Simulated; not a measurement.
## Converging the k-point mesh: MgB2 (P6mm, 3 atoms in the cell)

```
CELL_PARAMETERS angstrom
      1.55272    -2.68940     0.00000
      1.55272     2.68940     0.00000
      0.00000     0.00000     3.53760
ATOMIC_POSITIONS crystal
  Mg 0.00000 0.00000 0.01413
  B  0.33333 0.66667 0.50000
  B  0.66667 0.33333 0.50000
```

Computed with PBEsol, default PAW files made with PBE (plane waves).

Base settings: basis.ecutwfc = 420 eV; kpoints.mp_grid.grid = 12 12 9; hamiltonian.xc = pbesol; hamiltonian.pseudopotentials = {kind: paw} (the program's default PAW files); scf.occupations.method = fermi_dirac; scf.occupations.width = 0.1 eV.

The second cell is the first with its lattice scaled by 0.98.

Only quantities that move along the ladder and can be compared are tabulated.

The count of work is k-points × plane waves × bands × iterations; it is no time. Core times come from one kind of shared machine, to one figure; runs under 30 s give none.

The starting cell has typed, rounded lattice constants, without a prior relaxation at this level. Its lattice was rescaled by up to half a per cent. One atom was moved a little off its site on purpose. In the base run, with a pressure of about -6 GPa the cell is away from its equilibrium volume at this level. The program's pressure includes its estimate of the finite-basis (Pulay) stress.

Steps (kpoints.mp_grid.grid): 2 2 2; 3 3 2; 3 3 3; 4 4 3; 5 5 4; 6 6 5; 7 7 5; 8 8 6; 9 9 7; 10 10 7; 11 11 8; 12 12 9; 13 13 10; 14 14 11; 16 16 12; 17 17 13; 19 19 15; 21 21 16; 24 24 18; 26 26 20; 29 29 22; 32 32 25; 36 36 27; 40 40 30.

Problem. What is the coarsest kpoints.mp_grid.grid that holds the forces within 0.01 eV/Å of the last step, with all finer ones?

Solution. 3 3 3, at 0.0024 of the last step's count of work; the step before is off by 0.026 eV/Å.

Problem. What is the coarsest kpoints.mp_grid.grid that holds the energy of the compressed cell less the first within 0.2 meV/atom of the last step, with all finer ones?

Solution. 12 12 9, at 0.039 of the last step's count of work; the step before is off by 0.22 meV/atom.

Problem. What is the coarsest kpoints.mp_grid.grid that holds the pressure within 0.05 GPa of the last step, with all finer ones?

Solution. 12 12 9, at 0.039 of the last step's count of work; the step before is off by 0.06 GPa.

```tsv
kpoints.mp_grid.grid	free energy less the last step's (meV/atom)	energy of the compressed cell less the first (meV/atom)	pressure (GPa)	largest difference of a force vector from the last step's (eV/Å)	count of work / last	core time / last (rough)
2 2 2	443.56	-2.45	-4.98	0.101	0.0016	–
3 3 2	165.12	-3.16	-5.36	0.026	0.0024	–
3 3 3	53.47	-6.95	-6.36	0.002	0.0024	–
4 4 3	44.16	-4.39	-5.55	0.007	0.0032	–
5 5 4	-1.81	-4.95	-5.77	0.001	0.0061	–
6 6 5	3.22	-3.50	-5.37	0.006	0.0085	–
7 7 5	-9.86	-4.44	-5.62	0.004	0.0097	–
8 8 6	1.16	-3.53	-5.38	0.002	0.016	–
9 9 7	0.06	-3.75	-5.44	0.003	0.019	–
10 10 7	2.86	-3.78	-5.43	0.001	0.023	–
11 11 8	-0.67	-4.22	-5.55	0.001	0.032	–
12 12 9	-0.50	-4.07	-5.51	0.000	0.039	–
13 13 10	0.22	-4.09	-5.52	0.001	0.051	–
14 14 11	0.21	-4.01	-5.50	0.000	0.058	–
16 16 12	-0.10	-4.03	-5.50	0.000	0.085	–
17 17 13	-0.04	-4.01	-5.50	0.000	0.094	–
19 19 15	-0.03	-3.99	-5.49	0.000	0.13	–
21 21 16	-0.02	-4.01	-5.50	0.000	0.18	–
24 24 18	0.01	-4.00	-5.49	0.000	0.25	–
26 26 20	0.01	-4.00	-5.50	0.000	0.31	–
29 29 22	-0.01	-4.01	-5.50	0.000	0.41	0.6
32 32 25	0.01	-4.00	-5.50	0.000	0.54	–
36 36 27	0.00	-4.00	-5.50	0.000	0.72	0.5
40 40 30	0.00	-4.00	-5.50	0.000	1.0	1
```

The energy difference between the two cells stays within 1 meV/atom of the last step's from 4 4 3 on, the total only from 11 11 8 on: much of the error is common to both cells and cancels.

Keys are those of the program.
